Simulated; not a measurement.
V2CAs (P6_3/mmc): resistivity and electron-phonon coupling

Input:

```yaml
crystal:
  lattice:
    - [3.07142, 0.00000, 0.00000]
    - [-1.53571, 2.65993, 0.00000]
    - [0.00000, 0.00000, 11.28269]
  atoms:
    - { symbol: V, position: [0.66667, 0.33333, 0.59131] }
    - { symbol: V, position: [0.33333, 0.66667, 0.40869] }
    - { symbol: V, position: [0.33333, 0.66667, 0.09131] }
    - { symbol: V, position: [0.66667, 0.33333, 0.90869] }
    - { symbol: As, position: [0.66667, 0.33333, 0.25000] }
    - { symbol: As, position: [0.33333, 0.66667, 0.75000] }
    - { symbol: C, position: [0.00000, 0.00000, 0.50000] }
    - { symbol: C, position: [0.00000, 0.00000, 0.00000] }
```

Calculation: PBEsol, DFPT electron-phonon coupling, linearised Boltzmann equation (plane waves, PAW, scalar-relativistic). How the cell was made: relaxed with this functional, without spin-orbit coupling.

The resistivity at 300 K is 33 (x), 33 (y), 22 (z) μΩ·cm, the electron mean free path at 300 K (weighted by the current that each state carries) is 4.3 nm and the electron-phonon coupling λ comes out as 0.46. The transport coupling λ_tr comes out as 0.48 (x), 0.48 (y), 0.50 (z) and the logarithmic mean phonon energy comes out as 31 meV. The density of states at the Fermi level is 2.6 states/(eV·spin·cell) and the drude plasma energy comes out as 3.9 (x), 3.9 (y), 4.7 (z) eV.

A metal at this level (no band gap). Only scattering by harmonic phonons is included (no impurities, grain boundaries, electron-electron scattering or thermal expansion). Spin-orbit coupling is left out. Halving the electron mesh (32x32x8) moves the resistivity by up to 2 % at 300 K, the mean free path by up to 4 %, the coupling by up to 3 %. Smearing 0.20 eV; phonons on a 5x5x2 q mesh, which this run doesn't test and which matters most at low temperature.

Computed structure with no diffraction record at hand here (it may be known, metastable or hypothetical): V2CAs (P6_3/mmc). Treated as nonmagnetic (a ferromagnetic start lost its moment, other orders weren't tried): V2CAs (P6_3/mmc).
